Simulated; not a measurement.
Amorphous Ga24O35F2, 61 atoms at 4.96 g/cm³, one PBE-relaxed geometry, zone centre. Methods: PBE, scalar-relativistic without spin-orbit coupling; r2SCAN, scalar-relativistic without spin-orbit coupling; HSE06, scalar-relativistic without spin-orbit coupling. Plane waves to 420 eV (r2SCAN 500 eV); exact exchange is cut at the cell's faces. At PBE the levels at the filled edge of the gap are localised (band-tail or defect states), and the nearest spread-out levels lie 2.1 eV apart at the zone centre. All rungs ran without spin polarisation.

It comes from a melt-quench run on a machine-learned potential (CHGNet), relaxed afterwards by DFT. O and F atoms were pushed apart under 1.9 Å during the dynamics, to hinder bonds among them. The hot cell started wider than the set density and was brought back towards it in steps. It is the lowest in DFT energy of 2 quenches. It is a model cell: composition and starting density were chosen by hand, and all elements were melted together. No dispersion term was used. Its density started from a set value of 4.96 and ended at 4.96 g/cm³. Cooling (nominally 220 K/ps over its main leg) ran many orders faster than in experiment, which tends to leave more defects and strain. One small periodic cell is one sample of the glass; other quenches scatter about these values. The volume was held where the preparation left it, at a PBE pressure of -0.6 GPa (tension). Stress components on the final sampling reach 2.4 GPa.

The relaxation ran on the zone centre alone. At PBE the level gap is 1.51 eV on a 2×2×2 Γ-centred mesh, and the spacing at the zone centre alone 1.48 eV.

Task: What zone-centre spacing does r2SCAN give, roughly?

Result: 2.03 eV (+0.54 eV against PBE).

Task: What zone-centre spacing does HSE06 give, roughly?

Result: 3.17 eV (+1.69 eV against PBE).

The highest filled and the lowest empty state spread over these numbers of atoms (participation numbers): PBE: 2.3 and 56.2; r2SCAN: 2.6 and 55.6; HSE06: 3.3 and 55.6.
